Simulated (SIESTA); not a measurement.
A user runs SIESTA on KHF₂ (I4/mcm, 8 atoms in the cell) and asks whether the run is sound. The aim is a self-consistent single point with DFT, GGA PBEsol, numerical atomic orbitals DZP, PseudoDojo PBEsol standard norm-conserving potentials (rewritten from UPF to PSML).

Cell that was meant: a = 5.2601 Å, b = 5.2601 Å, c = 5.2601 Å, α = 114.77°, β = 114.77°, γ = 99.32°.

Part of the input:

```
XC.authors                   PBEsol
PAO.BasisSize                DZP
PAO.EnergyShift              0.005 Ry
PAO.SplitNorm                0.001
PAO.SplitTailNorm            false
MeshCutoff                   400 Ry
%block kgrid.MonkhorstPack
    4   0   0  0.0
```

Output (repeated stretches shortened):

```
reinit: Reading from file input.fdf

reinit: System Name: KHF2
reinit: System Label: khf2

   [... lines left out ...]
        2.835000   -2.835000    3.405000
        2.835000    2.835000   -3.405000

outcell: Cell vector modules (Ang)   :    5.260083    5.260083    5.260083
outcell: Cell angles (23,13,12) (deg):    114.7736    114.7736     99.3191
outcell: Cell volume (Ang**3)        :    109.4670
new_DM -- step:     1
Initializing Density Matrix...

Attempting to read DM from file... Failed...
DM filled with atomic data:

InitMesh: MESH = 60 x 60 x 54 = 194400
InitMesh: Mesh cutoff (required, used) =   400.000   468.318 Ry

stepf: Fermi-Dirac step function
        iscf     Eharris(eV)        E_KS(eV)     FreeEng(eV)     dDmax    Ef(eV) dHmax(eV)
   scf:    1    -4339.370199    -4341.873424    -4341.873424 70.152495 -8.974587  4.427097
   scf:    2    -4343.025898    -4342.467336    -4342.467336  4.192350 -5.484546  3.531358
   scf:    3    -4343.853817    -4343.489315    -4343.489315 25.111010 -6.502183  0.337526
   scf:    4    -4343.510905    -4343.502362    -4343.502362  2.456669 -6.509028  0.350757
   scf:    5    -4343.505663    -4343.506257    -4343.506257  1.703716 -6.777057  0.192585
   [... 18 lines left out ...]
   scf:   24    -4343.509085    -4343.509085    -4343.509085  0.000135 -6.756861  0.000082
   scf:   25    -4343.509085    -4343.509085    -4343.509085  0.000120 -6.756861  0.000073
   scf:   26    -4343.509085    -4343.509085    -4343.509085  0.000107 -6.756861  0.000065
   scf:   27    -4343.509085    -4343.509085    -4343.509085  0.000095 -6.756860  0.000058
SCF Convergence by DM+H criterion
max |DM_out - DM_in|         :     0.0000950115
max |H_out - H_in|      (eV) :     0.0000582054
SCF cycle converged after 27 iterations

Using DM_out to compute the final energy and forces

siesta: E_KS(eV) =            -4343.5091

siesta: E_KS - E_eggbox =     -4343.5091

siesta: Atomic forces (eV/Ang):
     1   -0.000029    0.000029   -0.000000
     2    0.000029   -0.000029    0.000000
     3   -0.000000    0.000000   -0.000000
     4    0.000000    0.000000    0.000000
     5    0.576423    0.576423    0.000339
     6   -0.562411    0.562411    0.000000
     7   -0.576423   -0.576423   -0.000339
     8    0.562411   -0.562411    0.000000
   Tot    0.000000   -0.000000   -0.000000
   Max    0.576423
   [... lines left out ...]
siesta: FreeEng =     -4343.509085
   [... lines left out ...]
siesta:    -0.000733   -0.007446    0.000064
siesta:     0.000064    0.000064    0.002323

siesta: Cell volume =        109.467004 Ang**3

siesta: Pressure (static):
siesta:                Solid            Molecule  Units
siesta:           0.00004563          0.00003082  Ry/Bohr**3
siesta:           0.00418978          0.00282966  eV/Ang**3
siesta:           6.71276202          4.53361334  kBar
```

Question: Can these results be used? Check the input.

Answer: The run is not sound. The fault is a split norm that is too small. The second zeta is cut where the first orbital's tail holds this norm, and too small a value may not be reachable. To fix it, use the usual split norm. The run converged in 27 iterations without an error; against the sound input the free energy rises by 22.8 meV/atom, the pressure goes from 0.25 to 0.67 GPa, the largest force goes from 0.712 to 0.815 eV/Å and the gap on the mesh goes from 6.814 to 6.692 eV. The full log also holds: “* WARNING: effective split_norm is quite small. Orbitals will be very similar.”.

The sound input it was made from differs as follows (other fixes are possible):
```diff
-PAO.SplitNorm                0.001
-PAO.SplitTailNorm            false
```

With that input, the run converged in 12 iterations: free energy E − TS -4343.6914 eV; top of the valence band (on the code's own zero) -9.84 eV; gap on the k-point mesh 6.81 eV; pressure 0.25 GPa; largest force (vector length) 0.712 eV/Å (DFT, GGA PBEsol, numerical atomic orbitals DZP, PseudoDojo PBEsol standard norm-conserving potentials (rewritten from UPF to PSML)).

On the sound input: the starting cell comes from a database of published, mostly measured structures (it also holds non-ambient and calculated ones), without a prior relaxation at this level. Values carry the incompleteness of an atom-centred basis. The basis of the alkali or alkaline-earth atoms may lack their empty d shell, which can raise the gap.
